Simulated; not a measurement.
Related cells compared by their work function (top / bottom face where they differ).

Cell A: a slab of Co (hcp, P6₃/mmc) cut along (0001), 16 atoms, oblique cell of 4.99 × 2.49 Å (10.8 Å²), symmetry Pmm2 within 0.02 Å, 14.2 Å thick under 16 Å of vacuum, in-plane vectors held at the crystal's; planes from bottom to top: N | Co2 × 7 | N; added, foreign or displaced atoms, above the top plane and below the bottom plane: two times N bound to 3 Co at 1.74–1.77 Å; spin state with PBE: parallel moments, net moment 19.0 μB a cell, k-point mesh 11×21×1.
```xyz
16
Lattice="4.9867 0.0000 0.0000 1.2467 2.1593 0.0000 0.0000 0.0000 30.5539" Properties=species:S:1:pos:R:3 pbc="T T T"
Co    -0.0229     0.0132     9.2408
Co     5.0006     1.4315    11.2341
Co     0.0127    -0.0074    13.2599
Co     5.0020     1.4308    15.2769
Co     0.0127    -0.0074    17.2940
Co     5.0006     1.4315    19.3198
Co    -0.0229     0.0132    21.3131
Co     2.5091    -0.0091     9.1529
Co     2.5113     1.4292    11.2556
Co     2.5093    -0.0093    13.2529
Co     2.5056     1.4325    15.2769
Co     2.5093    -0.0093    17.3010
Co     2.5113     1.4292    19.2983
Co     2.5091    -0.0091    21.4010
N      2.4263     1.4783    22.3558
N      2.4263     1.4783     8.1981
```

Cell B: a slab of Co (hcp, P6₃/mmc) cut along (0001), 9 atoms, hexagonal cell of 2.49 Å (5.4 Å²), symmetry P-6m2 within 0.02 Å, 14.4 Å thick under 16 Å of vacuum, in-plane vectors held at the crystal's; planes from bottom to top: N | Co × 7 | N; added, foreign or displaced atoms, above the top plane and below the bottom plane: two times N bound to 3 Co at 1.78 Å; spin state with PBE: parallel moments, net moment 8.9 μB a cell, k-point mesh 21×21×1.
```yaml
crystal:
  lattice:
    - [2.49334, 0.00000, 0.00000]
    - [1.24667, 2.15929, 0.00000]
    - [0.00000, 0.00000, 30.55389]
  atoms:
    - { symbol: Co, position: [0.00000, 0.00000, 0.29865] }
    - { symbol: Co, position: [0.66667, 0.66667, 0.36845] }
    - { symbol: Co, position: [0.00000, 0.00000, 0.43386] }
    - { symbol: Co, position: [0.66667, 0.66667, 0.50000] }
    - { symbol: Co, position: [0.00000, 0.00000, 0.56614] }
    - { symbol: Co, position: [0.66667, 0.66667, 0.63155] }
    - { symbol: Co, position: [0.00000, 0.00000, 0.70135] }
    - { symbol: N, position: [0.66667, 0.66667, 0.73552] }
    - { symbol: N, position: [0.66667, 0.66667, 0.26448] }
```

All numbers come from an electronic-structure code, plane waves with PAW, the program's default PAW set, cutoff 420 eV. The structures are at rest with PBE, within the held lattices. Neutral cells; Fermi-Dirac smearing of at most 0.10 eV in the solids, energies taken to zero width. No structure search was made; lower ones may exist. The d electrons get no Hubbard U. Spin states are those reached from the starting moments, not proven ground states. No correction for cell size. A dispersion term ran beside these levels; it doesn't touch the electrons. Vacuum level less Fermi level; the slabs are metallic.

Task: What does PBE give for the work function (top / bottom face where they differ) of each cell (eV)?

Result: 
| cell | PBE |
|---|---|
| A | 6.11 |
| B | 6.98 |

With PBE the top face's value of B exceeds that of A by 0.87 eV.
